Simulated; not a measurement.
# Several settings converged on SiNi (Pnma, 8 atoms in the cell)

```yaml
crystal:
  lattice:
    - [5.15696, 0.00000, 0.00000]
    - [0.00000, 3.33126, 0.00000]
    - [0.00000, 0.00000, 5.58649]
  atoms:
    - { symbol: Si, position: [0.82109, 0.75000, 0.58232] }
    - { symbol: Si, position: [0.17891, 0.25000, 0.41768] }
    - { symbol: Si, position: [0.67891, 0.25000, 0.08232] }
    - { symbol: Si, position: [0.32109, 0.75000, 0.91768] }
    - { symbol: Ni, position: [0.50795, 0.25000, 0.68852] }
    - { symbol: Ni, position: [0.49205, 0.75000, 0.31148] }
    - { symbol: Ni, position: [0.99205, 0.75000, 0.18852] }
    - { symbol: Ni, position: [0.00795, 0.25000, 0.81148] }
```

Base method: PBE, PAW files (plane waves).

Base settings: basis.ecutwfc = 420 eV; kpoints.mp_grid.grid = 6 8 5; hamiltonian.xc = pbe; hamiltonian.pseudopotentials = {kind: paw} (the program's default PAW files); scf.occupations.method = gaussian; scf.occupations.width = 0.1 eV.

Core times come from one kind of shared machine, to one figure; runs under 30 s give none.

**Zone-centre phonons against the cutoff**

In this ladder: phonons.method = dfpt.

The mesh stays at the base's, so the ladder's end is converged at best in this setting alone.

Frequencies are those of the unrelaxed cell, without the LO-TO term of polar crystals.

Only quantities that move along the ladder and can be compared are tabulated.

| basis.ecutwfc | highest zone-centre frequency (cm⁻¹) | lowest optical frequency (cm⁻¹) | core time / last (rough) |
|---|---|---|---|
| 210 eV | 426.6 | 112.6 | 0.4 |
| 295 eV | 410.5 | 156.6 | 0.4 |
| 420 eV | 411.8 | 151.7 | 0.7 |
| 505 eV | 411.8 | 151.7 | 1 |

Coarsest basis.ecutwfc that holds the highest zone-centre frequency within 5 cm⁻¹ of the last step, with all finer ones: 295 eV, at about 0.4 of the last step's time; the step before is off by 15 cm⁻¹.

Coarsest basis.ecutwfc that holds the lowest optical frequency within 10 cm⁻¹ of the last step, with all finer ones: 295 eV, at about 0.4 of the last step's time; the step before is off by 39 cm⁻¹.

**Zone-centre phonons against the mesh**

In this ladder: phonons.method = dfpt.

Frequencies are those of the unrelaxed cell, without the LO-TO term of polar crystals.

Only quantities that move along the ladder and can be compared are tabulated.

```csv
kpoints.mp_grid.grid,highest zone-centre frequency (cm⁻¹),lowest optical frequency (cm⁻¹),core time / last (rough)
2 3 2,431.5,163.2,0.1
3 4 3,414.7,144.4,0.2
3 5 3,403.8,137.1,0.2
5 8 5,408.3,154.9,0.7
6 9 6,409.2,151.6,1
```

Coarsest kpoints.mp_grid.grid that holds the lowest optical frequency within 10 cm⁻¹ of the last step, with all finer ones: 5 8 5; the step before is off by 14 cm⁻¹.

The highest zone-centre frequency isn't settled to 2 cm⁻¹ before the last step: 5 8 5 gives 408.3 cm⁻¹, but the finer base mesh, 6 8 5, gives 411.8 cm⁻¹ at the same cutoff (first table), against 409.2 cm⁻¹ at 6 9 6.

On the base run: the starting cell comes from a database of computed structures (which also holds hypothetical and non-ambient phases and stackings), without a prior relaxation at this level. Its lattice was rescaled by up to half a per cent. Spin polarisation is off. In the base run, with a pressure of about 3 GPa the cell is away from its equilibrium volume at this level.

Keys are those of the program.
